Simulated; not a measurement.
## What x(Sn) = 0.75, 12 atoms, P2/m does to SiO₂

Consider SiO2 in a hypothetical layered form, the CdI2 type structure, not quartz (space group P-3m1, No. 164; a = 2.6703 Å, c = 4.5423 Å).

The other end (x = 1) is SnO2 in the same hypothetical CdI2 type structure, not its usual rutile form (space group P-3m1, No. 164): 13.17 Å³/atom, gap 2.52 eV.

Modification: Sn replaces 75.0 % of the Si, ordered in a cell of 12 atoms (starting symmetry P2/m) and fully relaxed.

Computed with r2SCAN+rVV10, scalar-relativistic without spin-orbit coupling. Settings: 7×11×3 k-points, 0.05 eV Fermi–Dirac smearing, for the changed cell.

The density grows by 2.16 g/cm³ to 5.72 g/cm³ and the shortest interatomic distance drops by 0.026 Å, from 1.787 Å to 1.760 Å. The band gap decreases by 4.90 eV to 2.31 eV and the gap character (in this cell's own zone, which can be folded) comes out as indirect, k = (0, 0.182, 0) in the run's primitive reciprocal basis → Γ. The mixing energy against the two CdI2-type ends is +106 meV/atom and the deviation of the volume from the linear (Vegard-type) interpolation amounts to +1.5 %. The bowing parameter b of this ordering, from Eg = (1−x)Eg(0) + x Eg(1) − b x(1−x), amounts to 7.4 eV and the mean first-shell distances is Si–O 1.874 Å (end compound 1.787 Å), Sn–O 2.072 Å (end compound 2.090 Å).

These are small ordered cells, not random alloys; other orderings at the same x differ. No symmetry-breaking start was tried, so stability is untested. k-point labels follow each cell's own Brillouin zone.
